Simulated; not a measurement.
Base system: AlP in the zinc blende structure (space group F-43m, No. 216; a = 5.508 Å). Axes: x, y, z lie along the cube axes.

Computed with PBE (plane waves to 420 eV, PAW, no SOC).

Strains are applied to the cell and any free atomic positions relax; under biaxial strain the out-of-plane vector relaxes too.

One change was made to it. Results:

The band gap decreases by 0.54 eV (1.63 eV → 1.09 eV); the energy rises by 24 meV/atom.

Question: Which of these changes matches the shifts?
A. biaxial strain −3.22 %, plane normal [110], relaxed out of plane
B. tensor shear ε_yz = −0.69 %
C. uniaxial strain ε_yy = −0.66 %
D. biaxial strain −0.87 %, plane normal [110], relaxed out of plane
E. uniaxial strain ε_xx = −5.84 %

Answer: A, biaxial strain −3.22 %, plane normal [110], relaxed out of plane. For comparison, the band gap in the other runs: uniaxial strain ε_xx = −5.84 % gives 1.14 eV; uniaxial strain ε_yy = −0.66 % gives 1.58 eV; tensor shear ε_yz = −0.69 % gives 1.57 eV; biaxial strain −0.87 %, plane normal [110], relaxed out of plane gives 1.53 eV.

Stability against distortions was not tested.

The program is a first-principles code.
